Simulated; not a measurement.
We consider SiO2 (C2/c, No. 15), described by LDA (PAW).

Numerical settings: plane-wave cutoff 500 eV, 8×8×6 k mesh (along the axes of the cell as run), gaussian smearing 0.02 eV, scalar-relativistic PAW data made under PBE.

Cell (relaxed at this level):

```yaml
crystal:
  lattice:
    - [3.54113, -6.16233, 0.00811]
    - [3.54113, 6.16233, 0.00811]
    - [-3.46748, 0.00000, 6.15822]
  atoms:
    - { symbol: Si, position: [0.87712, 0.69244, 0.04271] }
    - { symbol: Si, position: [0.12288, 0.30756, 0.95729] }
    - { symbol: Si, position: [0.30756, 0.12288, 0.45729] }
    - { symbol: Si, position: [0.69244, 0.87712, 0.54271] }
    - { symbol: Si, position: [0.82342, 0.54193, 0.57160] }
    - { symbol: Si, position: [0.17658, 0.45807, 0.42840] }
    - { symbol: Si, position: [0.45807, 0.17658, 0.92840] }
    - { symbol: Si, position: [0.54193, 0.82342, 0.07160] }
    - { symbol: O, position: [0.24052, 0.16413, 0.97415] }
    - { symbol: O, position: [0.75948, 0.83587, 0.02585] }
    - { symbol: O, position: [0.83587, 0.75948, 0.52585] }
    - { symbol: O, position: [0.16413, 0.24052, 0.47415] }
    - { symbol: O, position: [0.90957, 0.61408, 0.82708] }
    - { symbol: O, position: [0.09043, 0.38592, 0.17292] }
    - { symbol: O, position: [0.38592, 0.09043, 0.67292] }
    - { symbol: O, position: [0.61408, 0.90957, 0.32708] }
    - { symbol: O, position: [0.50000, 0.00000, 0.00000] }
    - { symbol: O, position: [0.00000, 0.50000, 0.50000] }
    - { symbol: O, position: [0.86305, 0.13695, 0.75000] }
    - { symbol: O, position: [0.13695, 0.86305, 0.25000] }
    - { symbol: O, position: [0.30061, 0.54779, 0.93404] }
    - { symbol: O, position: [0.69939, 0.45221, 0.06596] }
    - { symbol: O, position: [0.45221, 0.69939, 0.56596] }
    - { symbol: O, position: [0.54779, 0.30061, 0.43404] }
```

Question: Estimate the band gap that the calculation returns.

Answer: 
band gap: 5.75 eV (on the SCF k mesh)

Note: the relaxation could not lower the start's symmetry, so the cell can be a saddle point above a distorted one.

Static lattice: no zero-point or thermal effects.

The program is a code for electronic structure.
